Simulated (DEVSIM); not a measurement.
Device: Ru/ZrO2/n-GaAs capacitor, at 350 K.

Layer 1 from the left is ZrO2, thickness (nm) 20.0. Layer 2 from the left is GaAs, thickness (nm) 15000, Nd (cm⁻³) 1.8e15.

Metal gate on the left, work function 4.7 eV. Fixed charge at the semiconductor interface -6e10 cm⁻² (in units of +e); no interface traps.

This is a model device: material constants are rounded textbook-type values typed into the input, and sizes, dopings and lifetimes were drawn at random. Values at 300 K; Nc and Nv go as T^1.5, mobilities as T to minus their exponent, the gap by Varshni's rule with the affinity fixed.

ZrO2: gap (eV) 5.7, affinity (eV) 2.6, permittivity 25. GaAs: gap (eV) 1.424, affinity (eV) 4.07, permittivity 12.9, Nc (cm⁻³) 4.7e17, Nv (cm⁻³) 9e18, Varshni α (eV/K) 0.000541, Varshni β (K) 204.

DEVSIM, 1D Poisson equation in equilibrium, Boltzmann statistics, complete ionisation; no quantum confinement or tunnelling. Metal contacts follow the ideal Schottky-Mott rule: no Fermi-level pinning, no interface dipoles.

### Question
What does the simulation give for the threshold voltage (band bending 2φF), the minimum of the low-frequency capacitance?

### Answer
threshold voltage (band bending 2φF) -0.52 V; minimum of the low-frequency capacitance 0.0143 μF/cm².
